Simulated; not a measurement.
The reference is PtGe (space group Pnma, No. 62).

```
PtGe
1.0
    5.81902     0.00000     0.00000
    0.00000     3.75731     0.00000
    0.00000     0.00000     6.17517
Pt Ge
4 4
Cartesian
  5.80650   0.93933   1.18819
  2.89699   0.93933   1.89940
  0.01252   2.81798   4.98699
  2.92203   2.81798   4.27577
  1.08444   0.93933   3.63381
  3.99395   0.93933   5.62895
  4.73458   2.81798   2.54136
  1.82507   2.81798   0.54622
```

Cartesian axes are those of the cell as printed.

All numbers come from plane-wave PAW DFT at the PBE level (unnamed code 420 eV), no spin-orbit coupling, earlier PAW set.

Strains are applied to the cell and any free atomic positions relax; under biaxial strain the out-of-plane vector relaxes too.

One change was made to it. Results:

The shortest interatomic distance drops by 0.017 Å, from 2.509 Å to 2.492 Å; the pressure (mean of the normal stresses, compression positive) is still 0.0 GPa.

Problem. Name the change that was made.
(A) biaxial strain +3.56 %, plane normal [001], relaxed out of plane
(B) isotropic strain +0.19 %
(C) tensor shear ε_xz = −0.92 %

Solution. C, tensor shear ε_xz = −0.92 %. For comparison, the pressure in the other runs: biaxial strain +3.56 %, plane normal [001], relaxed out of plane gives -4.0 GPa; isotropic strain +0.19 % gives -0.8 GPa.

Without a gap, meshes like the base's 8×12×8 leave anisotropic stresses uncertain by several tenths of a GPa, and small strain energies with them. Stability against distortions was not tested. The final runs are not spin-polarised.
